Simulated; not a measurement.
Take SnSe2 in the CdI2 type structure (space group P-3m1, No. 164; a = 3.8402 Å, c = 6.0066 Å; layered, stacked along the Cartesian z axis) as the base. Axes: x lies along a and z along c of the hexagonal cell.

Computed with DFT with PBE-D3(BJ), PAW potentials and a 420 eV plane-wave cutoff, spin-orbit coupling left out.

Strains are applied to the cell and any free atomic positions relax.

One change was made to it. Results:

```csv
quantity,base,after
shortest interatomic distance,2.730 Å,2.725 Å
smallest direct gap,0.82 eV,0.57 eV
band gap,0.36 eV,0.22 eV
```

**Question.** What was done to the base?
A) uniaxial strain ε_xx = +1.00 %
B) uniaxial strain ε_xx = +2.50 %
C) uniaxial strain ε_xx = +3.00 %
D) uniaxial strain ε_xx = +1.50 %
E) uniaxial strain ε_xx = −3.00 %

**Answer.** C, uniaxial strain ε_xx = +3.00 %. For comparison, the smallest direct gap in the other runs: uniaxial strain ε_xx = +1.00 % gives 0.73 eV; uniaxial strain ε_xx = +1.50 % gives 0.69 eV; uniaxial strain ε_xx = −3.00 % gives 1.08 eV; uniaxial strain ε_xx = +2.50 % gives 0.61 eV.

Stability against distortions was not tested. The zero or small gap of SnSe2 under uniaxial strain ε_xx = +3.00 %, SnSe2 under uniaxial strain ε_xx = +1.50 % and SnSe2 under uniaxial strain ε_xx = +2.50 % can change with the level of theory.
